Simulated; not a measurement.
Substrate model: Si(111) 1x1 surface, 6 top atoms, 3 bilayers, bottom bilayer H-capped and fixed, every top atom capped by F; cell 11.5 x 6.6 Å; about 7 Å thick over the host's atoms, 18 atoms held. All values below come from PBE-D3(BJ) (plane waves to 420 eV, PAW). k mesh 1 x 2 x 1. The slab states were run without spin polarisation. Results hold for this slab, coverage and mesh. All energies are electronic energies at 0 K, without vibrations. Each state was relaxed from one prepared geometry.

One SiH2Cl2 a cell is brought to Si(111):F. Relaxed result near the molecule:

```
atom    x (Å)   y (Å)   z (Å)
------  -----  ------  ------
F(15)   1.916   3.350  11.124
F(30)   3.818  -0.013  11.122
F(31)   5.763   3.381  11.117
F(46)   7.681   0.013  11.127
Si(a0)  4.836   1.765  13.725
Cl(a1)  4.116   0.397  15.075
Cl(a2)  5.668   3.370  14.700
H(a3)   3.697   2.260  12.911
H(a4)   5.892   1.106  12.917
```

Problem. What is the adsorption energy against the free SiH2Cl2 and the slab before, and how much of it is dispersion?

Solution. -0.23 eV (negative: bound); the D3 term gives -0.24 eV of it. Its closest contacts to the rest of the cell: H(a3)...F(15) 2.75 Å, H(a4)...F(46) 2.76 Å, H(a3)...F(30) 2.90 Å.
